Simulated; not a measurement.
CsCl-type FeAl was calculated with HSE06 (PAW).

Settings: plane-wave cutoff 520 eV, 12×12×12 k mesh, Fermi–Dirac smearing 0.093 eV (set by the program), no spin polarisation, scalar-relativistic PAW data made under PBE.

Cell (relaxed at this level):

AlFe has the cubic space group Pm-3m (No. 221), the CsCl type structure, Pearson symbol cP2. Lattice parameters: a = b = c = 2.838 Å, α = β = γ = 90.00°. Al on 1b is coordinated by 8 Fe at 2.458 Å and 6 Al at 2.838 Å. Fe on 1a sees 8 Al at 2.458 Å and 6 Fe at 2.838 Å. (Neighbours: up to the widest gap in distance over summed covalent radii, below 1.35, at either atom.)

Q: Estimate the elastic constant C44, Young modulus, Poisson ratio, elastic constant C12 and elastic constant C11 that the calculation returns.

A: 
elastic constant C44: 147 GPa
Young modulus: 326 GPa
Poisson ratio: 0.217
elastic constant C12: 114 GPa
elastic constant C11: 346 GPa

Note: hybrids on metals are sensitive to the k mesh; the run warned that the count of filled bands differs between k points.

Elastic constants are with the ions relaxed.

Computed values are for the static lattice.

Cost on a shared machine: roughly 110 core-minutes.

The program is an electronic-structure code.
